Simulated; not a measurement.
fluorite (0 0 1) on wurtzite ZnO (1 1 0) (film strained to the substrate, faces as cut)

A periodic stack without vacuum, fluorite (0 0 1) on wurtzite ZnO (1 1 0) (film strained to the substrate, faces as cut): substrate slab Zn16O16, film Ca8F16, surface cells [[0, 1], [-1, 0]] and [[0, -1], [2, 1]], film strained by -3.9 and +3.1 %, faces OZn/OZn and F/Ca as cut (like faces can put a slab off its formula).

The start was prepared with a machine-learned potential, and the result is one local minimum, with the in-plane cell held and forces under 0.04 eV/Å; the film can end far from its bulk form.

These are PBE (plane waves to 420 eV, PAW) values and carry that method's errors. No spin–orbit coupling; the runs are not spin-polarised; PBE gaps are too small against experiment. Its k-point mesh 4×5×1, Fermi–Dirac width 0.05 eV.

| Item | Value |
|---|---|
| interface area | 30.1 Å² |
| period | 24.21 Å |
| gaps between the outermost planes at the two interfaces | 1.37 and 1.37 Å |
| Ca–Zn contacts across the interfaces within 1.22 times the sum of covalent radii | 8, mean 3.50 Å |
| F–Zn contacts across the interfaces within 1.22 times the sum of covalent radii | 4, mean 2.02 Å |
| Ca–O contacts across the interfaces within 1.22 times the sum of covalent radii | 4, mean 2.36 Å |
| two interfaces | unlike as cut (F and Ca faces), but alike after relaxation, with F outermost on both faces of the film |

```
CELL_PARAMETERS angstrom
      5.68134     0.00045    -0.11169
      0.00018     5.29386    -0.04777
      0.43571     0.21121    24.20317
ATOMIC_POSITIONS crystal
  Zn 0.79258 0.54559 0.03461
  Zn 0.47540 0.04552 0.03468
  O  0.79513 0.91366 0.02518
  O  0.47277 0.41362 0.02523
  Zn 0.30380 0.53013 0.09286
  Zn 0.96439 0.03014 0.09288
  O  0.29641 0.90843 0.09708
  O  0.97187 0.40846 0.09711
  Zn 0.80153 0.53096 0.16433
  Zn 0.46694 0.03095 0.16439
  O  0.80029 0.91010 0.16213
  O  0.46821 0.41010 0.16218
  Zn 0.30184 0.52982 0.23003
  Zn 0.96693 0.02983 0.23006
  O  0.30018 0.90894 0.23155
  O  0.96865 0.40894 0.23159
  Zn 0.80199 0.52987 0.29940
  Zn 0.46709 0.02987 0.29945
  O  0.80033 0.90898 0.29786
  O  0.46880 0.40897 0.29792
  Zn 0.30197 0.53105 0.36509
  Zn 0.96738 0.03108 0.36513
  O  0.30076 0.91021 0.36729
  O  0.96867 0.41021 0.36733
  Zn 0.80450 0.53030 0.43658
  Zn 0.46509 0.03028 0.43663
  O  0.79708 0.90862 0.43235
  O  0.47254 0.40858 0.43240
  Zn 0.29344 0.54568 0.49480
  Zn 0.97626 0.04577 0.49486
  O  0.29616 0.91381 0.50424
  O  0.97377 0.41388 0.50428
  Ca 0.37883 0.49473 0.70727
  Ca 0.89063 0.99463 0.70728
  Ca 0.85801 0.50971 0.59561
  Ca 0.41181 0.00979 0.59561
  Ca 0.35707 0.50962 0.93386
  Ca 0.91086 0.00957 0.93386
  Ca 0.87821 0.49451 0.82219
  Ca 0.39003 0.99460 0.82219
  F  0.63583 0.74414 0.76751
  F  0.13322 0.24928 0.64497
  F  0.13594 0.74402 0.76195
  F  0.64384 0.24782 0.65604
  F  0.79087 0.92208 0.56090
  F  0.47912 0.42185 0.56089
  F  0.62605 0.74758 0.65600
  F  0.13678 0.74938 0.64501
  F  0.97809 0.42187 0.96858
  F  0.14271 0.24736 0.87347
  F  0.28974 0.92163 0.96859
  F  0.63206 0.24921 0.88446
  F  0.12509 0.74761 0.87342
  F  0.63287 0.24386 0.76752
  F  0.63567 0.74910 0.88449
  F  0.13305 0.24429 0.76195
```
